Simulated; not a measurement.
Substrate model: monolayer graphene, 5x5 cell, one far atom fixed; cell 12.3 x 12.3 Å at 60°; in-plane lattice constant set by hand. Calculation: PBE-D3(BJ) (plane waves to 420 eV, PAW). Sampling: 3x3x1 k points. The slab states were run without spin polarisation. Results hold for this cell, coverage and mesh. Electronic energies at 0 K: ends relaxed, saddle points by climbing-image NEB or a search from the band's top, no zero-point energy. A partial Hessian shows a single imaginary mode at the top, within the atoms moved. The ends were relaxed from one prepared geometry each.

Consider this step: CH4 dissociates at its C-H bond, C on C and H on C (ending with C(24)-H(a1), C(25)-C(a0)).

Start:

```
atom    x (Å)  y (Å)  z (Å)
-----  ------  -----  -----
C(14)   4.944  4.249  0.994
C(15)   6.177  4.961  0.988
C(16)   6.177  6.384  0.992
C(17)   7.410  7.096  0.991
C(22)   6.177  2.113  0.993
C(23)   7.410  2.825  0.986
C(24)   7.410  4.249  0.979
C(25)   8.642  4.961  0.975
C(26)   8.642  6.384  0.984
C(27)   9.875  7.096  0.991
C(32)   8.642  2.113  0.989
C(33)   9.875  2.825  0.986
C(34)   9.875  4.249  0.980
C(35)  11.108  4.961  0.988
C(a0)   8.615  4.531  4.399
H(a1)   8.911  3.579  3.945
H(a2)   8.636  4.438  5.490
H(a3)   7.601  4.790  4.072
H(a4)   9.310  5.317  4.084
```

End:

```csv
atom,x (Å),y (Å),z (Å)
C(14),4.941,4.259,1.138
C(15),6.145,4.978,1.290
C(16),6.168,6.373,1.195
C(17),7.424,7.094,1.206
C(22),6.184,2.107,1.134
C(23),7.409,2.790,1.288
C(24),7.347,4.213,1.778
C(25),8.699,4.995,1.869
C(26),8.644,6.414,1.331
C(27),9.866,7.099,1.162
C(32),8.628,2.111,1.196
C(33),9.881,2.839,1.213
C(34),9.902,4.235,1.339
C(35),11.106,4.951,1.170
C(a0),8.983,5.169,3.400
H(a1),7.070,4.049,2.842
H(a2),9.054,4.178,3.869
H(a3),8.155,5.728,3.859
H(a4),9.918,5.713,3.577
```

Problem. Give the geometry at the top of the path.

Solution. 
| atom | x (Å) | y (Å) | z (Å) |
|---|---|---|---|
| C(14) | 4.94 | 4.26 | 1.09 |
| C(15) | 6.15 | 4.98 | 1.18 |
| C(16) | 6.17 | 6.38 | 1.10 |
| C(17) | 7.41 | 7.10 | 1.10 |
| C(22) | 6.19 | 2.11 | 1.09 |
| C(23) | 7.41 | 2.79 | 1.18 |
| C(24) | 7.40 | 4.25 | 1.54 |
| C(25) | 8.68 | 4.98 | 1.25 |
| C(26) | 8.65 | 6.39 | 1.12 |
| C(27) | 9.88 | 7.10 | 1.01 |
| C(32) | 8.64 | 2.11 | 1.10 |
| C(33) | 9.88 | 2.83 | 1.10 |
| C(34) | 9.88 | 4.26 | 1.12 |
| C(35) | 11.11 | 4.96 | 1.01 |
| C(a0) | 9.34 | 5.37 | 4.07 |
| H(a1) | 7.37 | 4.23 | 2.66 |
| H(a2) | 9.37 | 4.31 | 4.31 |
| H(a3) | 8.44 | 5.94 | 4.29 |
| H(a4) | 10.25 | 5.89 | 3.79 |
It lies 4.26 eV over the start without spin polarisation. The methyl is here nearly free of both the H and the sheet, so it is close to a radical, which such a run describes poorly: with spin, the barrier is likely lower and the top may have another geometry.
